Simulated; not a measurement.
Data:

```yaml
crystal:
  lattice:
    - [4.23593, 0.00000, 0.00000]
    - [0.00000, 10.99022, 0.00000]
    - [0.00000, 0.00000, 3.73122]
  atoms:
    - { symbol: Ge, position: [0.76584, 0.63200, 0.00000] }
    - { symbol: S, position: [0.15690, 0.65186, 0.50000] }
    - { symbol: S, position: [0.65690, 0.84814, 0.00000] }
    - { symbol: Ge, position: [0.26584, 0.86800, 0.50000] }
    - { symbol: Ge, position: [0.73416, 0.13200, 0.50000] }
    - { symbol: S, position: [0.34310, 0.15186, 0.00000] }
    - { symbol: S, position: [0.84310, 0.34814, 0.50000] }
    - { symbol: Ge, position: [0.23416, 0.36800, 0.00000] }
```

No spin polarisation.

The values are results of plane-wave PAW DFT at the PBE-D3(BJ) level (unnamed code 420 eV), no SOC, not measurements. Settings: 8×3×9 k-points, 0.05 eV Fermi–Dirac smearing.

Q: Predict the gap character and band gap.

A: The gap character (in this cell's own zone, which can be folded) is indirect, Γ–X (67 % along) → Γ and the band gap is 0.62 eV.

No phonon test of stability was made. The cell was made from GeS in the GeS type structure (space group Pnma, No. 62; layered, stacked along the long axis, which is y in the cell above) by this change: the layers are restacked (two layers a cell, second turned by 180° and not shifted, start Pnnm; a/√3 is a third of the long diagonal of a hexagonal layer's cell, and shifts in brackets are in units of the in-plane vectors) and relaxed. The program warned that a D3 coordination switch lies within reach, so dispersion energies are less smooth here.
